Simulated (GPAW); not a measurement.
**Input and output of a self-consistent single point for WSi2 (I4mm, 3 atoms in the cell) (GPAW)**

Level of theory: PBE, GPAW PAW datasets PBE (gpaw-data 1.0.1) (plane waves; GPAW 25.7.0).

Input:

```python
from ase import Atoms
from ase.units import GPa
from gpaw import GPAW

atoms = Atoms(['Si', 'Si', 'W'],
              cell=[[-1.600185, 1.600185, 3.903255],
                    [1.600185, -1.600185, 3.903255],
                    [1.600185, 1.600185, -3.903255]],
              scaled_positions=[[0.671405, 0.671405, 0.000000],
                                [0.335000, 0.335000, 0.000000],
                                [0.000000, 0.000000, 0.000000]],
              pbc=True)

calc = GPAW(mode={'name': 'pw', 'ecut': 550},
            xc='PBE',
            kpts=(7, 7, 7),
            occupations={'name': 'methfessel-paxton', 'width': 0.1, 'order': 0},
            nbands=-11,
            symmetry={'symmorphic': False, 'tolerance': 0.0005},
            maxiter=150,
            txt='-')

atoms.calc = calc

energy = atoms.get_potential_energy()
print('Energy (eV):', round(energy, 6))
forces = atoms.get_forces()
print('Forces (eV/Ang):')
print(forces.round(5))
stress = atoms.get_stress()
print('Stress (GPa, Voigt):', (stress / GPa).round(4))
```

The program printed (abridged):

```
Input parameters:
  kpts: [7 7 7]
  maxiter: 150
  mode: {ecut: 550,
         name: pw}
  nbands: -11
  occupations: {name: methfessel-paxton,
                order: 0,
                width: 0.1}
  symmetry: {symmorphic: False,
             tolerance: 0.0005}
  xc: PBE

species:
  Si:
    name: Silicon
    Z: 14.0
    valence: 4
    core: 10
    charge: 0.0
    file: Si.PBE.gz

    # Using partial waves for Si as LCAO basis

  W:
    name: Tungsten
    Z: 74.0
    valence: 14
    core: 60
    charge: 0.0
    file: W.PBE.gz

    # Using partial waves for W as LCAO basis

Reference energy: -454544.360156  # eV

Spin-paired calculation

Convergence criteria:
 Maximum [total energy] change in last 3 cyles: 0.0005 eV / valence electron
 Maximum integral of absolute [dens]ity change: 0.0001 electrons / valence electron
 Maximum integral of absolute [eigenst]ate change: 4e-08 eV^2 / valence electron
 Maximum number of scf [iter]ations: 150

Symmetries present (total): 8
Symmetries with fractional translations: 0
343 k-points: 7 x 7 x 7 Monkhorst-Pack grid
40 k-points in the irreducible part of the Brillouin zone
       k-points in crystal coordinates                weights
   0:     0.00000000    0.00000000    0.00000000          1/343
   1:     0.14285714   -0.14285714    0.00000000          4/343
   2:     0.14285714   -0.14285714    0.14285714          4/343
   [... 7 lines left out ...]
          ...
  39:     0.42857143    0.42857143    0.42857143          8/343

Wave functions: Plane wave expansion
  Cutoff energy: 550.000 eV
  Number of coefficients (min, max): 1156, 1203
  Pulay-stress correction: 0.000000 eV/Ang^3 (de/decut=0.000000)

Occupation numbers: Methfessel-Paxton:
  width: 0.1000  # eV
  order: 0

Eigensolver

Densities:
  Coarse grid: 25*25*25 grid
  Fine grid: 50*50*50 grid
  Total Charge: 0.000000

Density mixing:
  Method: separate
  Backend: pulay
  Linear mixing parameter: 0.05
  old densities: 5
  Damping of long wavelength oscillations: 50

Hamiltonian:
  XC and Coulomb potentials evaluated on a 50*50*50 grid
  External potential:
    NoExternalPotential

XC parameters: PBE with 2 nearest neighbor stencil

Number of atoms: 3
Number of atomic orbitals: 21
Number of bands in calculation: 22
Number of valence electrons: 22
Bands to converge: occupied

Density initialized from atomic densities
  21 bands from LCAO basis set
  1 band from random numbers

Atomic positions and initial magnetic moments

Positions:
   0 Si     0.000000   -0.000000    5.241330    ( 0.0000,  0.0000,  0.0000)
   1 Si     0.000000   -0.000000    2.615181    ( 0.0000,  0.0000,  0.0000)
   2 W      0.000000    0.000000    0.000000    ( 0.0000,  0.0000,  0.0000)

Unit cell:
           periodic     x           y           z      points  spacing
  1. axis:    yes   -1.600185    1.600185    3.903255    25     0.1184
  2. axis:    yes    1.600185   -1.600185    3.903255    25     0.1184
  3. axis:    yes    1.600185    1.600185   -3.903255    25     0.0905

  Lengths:   4.511827   4.511827   4.511827
  Angles:  138.454230 138.454230  60.208032

Effective grid spacing dv^(1/3) = 0.1368

     iter     time        total  log10-change:
                         energy   eigst   dens
iter:   1 --:--:--   -23.360934
iter:   2 --:--:--   -23.375013   -1.61  -1.19
iter:   3 --:--:--   -23.512620   -1.58  -1.21
iter:   4 --:--:--   -23.476694   -4.13  -1.64
iter:   5 --:--:--   -23.353932   -2.53  -1.69
iter:   6 --:--:--   -23.345548   -3.57  -2.21
iter:   7 --:--:--   -23.340429   -3.90  -2.32
iter:   8 --:--:--   -23.339992c  -5.15  -2.72
iter:   9 --:--:--   -23.339366c  -4.45  -2.82
iter:  10 --:--:--   -23.339366c  -6.06  -3.48
iter:  11 --:--:--   -23.339352c  -6.24  -3.53
iter:  12 --:--:--   -23.339352c  -8.16c -3.99
iter:  13 --:--:--   -23.339352c  -8.72c -4.11c

Converged after 13 iterations.

Dipole moment: (0.000000, -0.000000, 0.159125) |e|*Ang

Energy contributions relative to reference atoms: (reference = -454544.360156)

Kinetic:        +23.909093
Potential:      -19.435502
External:        +0.000000
XC:             -27.724646
Entropy (-ST):   -0.001661
Local:           -0.087467
SIC:             +0.000000
--------------------------
Free energy:    -23.340182
Extrapolated:   -23.339352

Showing only first 2 kpts
 Kpt  Band  Eigenvalues  Occupancy
  0     9      9.94188    2.00000
  0    10     13.58631    0.00000
  0    11     15.59004    0.00000
  0    12     15.65309    0.00000

  1     9     10.97843    2.00000
  1    10     11.29530    2.00000
  1    11     15.32525    0.00000
  1    12     16.53358    0.00000

Fermi level: 12.78965

No gap
No difference between direct/indirect transitions
Energy (eV): -23.339352

Forces in eV/Ang:
  0 Si    0.00000    0.00000   -0.61984
  1 Si    0.00000    0.00000    0.21888
  2 W     0.00000    0.00000    0.39999

Stress tensor:
    -0.039426     0.000000     0.000000
     0.000000    -0.039426     0.000000
     0.000000     0.000000    -0.041311
Stress (GPa, Voigt): [-6.3167 -6.3167 -6.6187  0.      0.      0.    ]
```

The run converged in 13 iterations. GPAW prints stress with tension positive.

The starting cell has typed, rounded lattice constants, without a prior relaxation at this level. Its lattice was rescaled by up to half a per cent. One atom was moved a little off its site on purpose. Spin-orbit coupling is off. Spin polarisation is off. With a pressure of about 6 GPa the cell is away from its equilibrium volume at this level.
